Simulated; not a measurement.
**Point defect B interstitial in fcc Ag**

All values below come from PBE, PAW (plane waves to 420 eV). Details: 32-site cell; 6×6×6 shifted k-points; start: void with 6Ag nearest; finite-size errors of tenths of an eV; the relaxation kept the symmetry of the starting site.

Neighbours after relaxation, in Å: of the B atom: Ag 2.18, Ag 2.18, Ag 2.18, Ag 2.18, Ag 2.18, Ag 2.18.

Formation energies E_f are those of the neutral cell. Chemical conditions: host crystal and elements as references (Δμ(B) = 0.00 eV; B taken from its element, since no compound that bounds it was computed at this level; only phases computed here count, gases as isolated molecules at 0 K). Reference phases: B: alpha boron.

The name describes the start; the neighbours show where the added atom ended.

```tsv
charge	moment (μB)	point group	largest move off a lattice site (Å)	E_f, host crystal and elements as references (eV)
0	not spin-polarised	Oh	0.11	2.27
```

Point groups are those of the whole cell at tolerances of 0.03 and 0.1 Å ("near" where only the looser one holds); none is given for unsettled states.

No other site or start that was run ended lower by more than 0.1 eV.
